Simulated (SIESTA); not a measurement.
## Several settings converged on a (001) slab of HgF (cut from a parent of space group no. 139; 8 atoms in the cell)

```
CELL_PARAMETERS angstrom
      3.66993     0.00000     0.00000
      0.00000     3.66993     0.00000
      0.00000     0.00000    22.51990
ATOMIC_POSITIONS crystal
  Hg 0.50000 0.50000 0.44319
  Hg 0.00000 0.00000 0.31084
  F  0.50000 0.50000 0.34659
  F  0.00000 0.00000 0.40744
  Hg 0.00000 0.00000 0.68916
  Hg 0.50000 0.50000 0.55681
  F  0.00000 0.00000 0.59256
  F  0.50000 0.50000 0.65341
```

Base method: SIESTA with LDA PW92, numerical atomic orbitals TZP, PseudoDojo LDA standard norm-conserving potentials (rewritten from UPF to PSML).

Base settings: XC.functional = LDA; XC.authors = PW92; potentials = PseudoDojo LDA standard; PAO.BasisSize = TZP; PAO.EnergyShift = 0.01 Ry; MeshCutoff = 400 Ry; kgrid.MonkhorstPack = 3 3 1; OccupationFunction = FD; ElectronicTemperature = 580.23 K; MaxSCFIterations = 150.

Core times come from one kind of shared machine, to one figure; runs under 30 s give none.

**The vacuum**

The mesh stays at the base's, so the ladder's end is converged at best in this setting alone.

Only quantities that move along the ladder and can be compared are tabulated; forces are left out, as grid noise moves with the cell.

| vacuum between outermost atoms (Å) | free energy less the last step's (meV/atom) |
|---|---|
| 3.0 | -323.15 |
| 4.0 | -41.24 |
| 5.0 | -0.08 |
| 6.0 | 0.02 |
| 7.0 | -0.05 |
| 8.0 | -0.19 |
| 10.0 | -0.03 |
| 12.0 | -0.07 |
| 14.0 | -0.20 |
| 17.0 | -0.18 |
| 20.0 | -0.12 |
| 25.0 | -0.11 |
| 30.0 | 0.00 |

Smallest vacuum between outermost atoms (Å) that holds the free energy within 5 meV/atom of the last step, with all finer ones: 5.0; the step before is off by 41 meV/atom.

**The k-point mesh**

Only quantities that move along the ladder and can be compared are tabulated.

```csv
kgrid.MonkhorstPack,free energy less the last step's (meV/atom),largest difference of a force vector from the last step's (eV/Å),core time / last (rough)
2 2 1,32.32,0.128,–
3 3 1,5.43,0.123,–
4 4 1,-4.10,0.032,–
5 5 1,2.87,0.041,–
6 6 1,0.89,0.019,–
7 7 1,-0.13,0.008,–
8 8 1,0.80,0.012,–
9 9 1,-0.39,0.006,–
11 11 1,0.02,0.002,–
12 12 1,-0.09,0.003,0.4
14 14 1,-0.09,0.002,0.5
17 17 1,-0.02,0.001,0.6
20 20 1,0.00,0.000,0.8
23 23 1,0.00,0.000,1
```

Coarsest kgrid.MonkhorstPack that holds the forces within 0.01 eV/Å of the last step, with all finer ones: 9 9 1; the step before is off by 0.012 eV/Å.

Coarsest kgrid.MonkhorstPack that holds the free energy within 5 meV/atom of the last step, with all finer ones: 4 4 1; the step before is off by 5.4 meV/atom.

**The cutoff of the real-space grid**

The mesh stays at the base's, so the ladder's end is converged at best in this setting alone.

Only quantities that move along the ladder and can be compared are tabulated.

| MeshCutoff | largest difference of a force vector from the last step's (eV/Å) |
|---|---|
| 200 Ry (201 Ry used) | 0.040 |
| 240 Ry (254 Ry used) | 0.013 |
| 280 Ry (314 Ry used) | 0.018 |
| 340 Ry (341 Ry used) | 0.013 |
| 400 Ry (452 Ry used) | 0.018 |
| 480 Ry (490 Ry used) | 0.016 |
| 600 Ry (706 Ry used) | 0.033 |
| 800 Ry (804 Ry used) | 0.000 |

Coarsest MeshCutoff that holds the forces within 0.02 eV/Å: not settled: the last two steps still differ by 0.033 eV/Å, over half the tolerance, so the ladder does not show it.

On the base run: the starting cell comes from a database of computed structures (which also holds hypothetical and non-ambient phases and stackings), without a prior relaxation at this level. The slab is cut from that crystal, and its faces are unrelaxed. Its lattice was rescaled by up to half a per cent. Spin polarisation is off, though cut faces can carry moments; the slab shows no gap. Values carry the incompleteness of an atom-centred basis. In the base run, forces exceed 1 eV/Å. Without a gap this mesh is coarse (it stands for a supercell whose shortest in-plane vector is 11 Å).
